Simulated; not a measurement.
**Ag: biaxial strain −1.39 %, plane normal [110], relaxed out of plane**

The parent structure is Ag in the fcc (Cu type) structure (space group Fm-3m, No. 225; a = 4.1489 Å; relaxed with 0.1 eV smearing). Axes: x, y, z lie along the cube axes.

Now apply this change: biaxial strain −1.39 %, plane normal [110], relaxed out of plane (Cartesian); in-plane vectors clamped, the third vector and the atoms free.

Method: PBE/PAW, scalar-relativistic without spin-orbit coupling, earlier PAW set. Settings: 27×27×27 k-points, 0.1 eV Fermi–Dirac smearing.

The volume per atom falls by 0.226 Å³ to 17.63 Å³ and the shortest interatomic distance falls by 0.041 Å to 2.893 Å. The energy goes up by 2.9 meV/atom and the band gap stays zero. The out-of-plane strain is +1.54 % and the ratio −ε⊥/ε∥ comes out as 1.11. The mean in-plane stress (compression positive) comes out as +1.9 GPa.

No phonon test of stability was made.
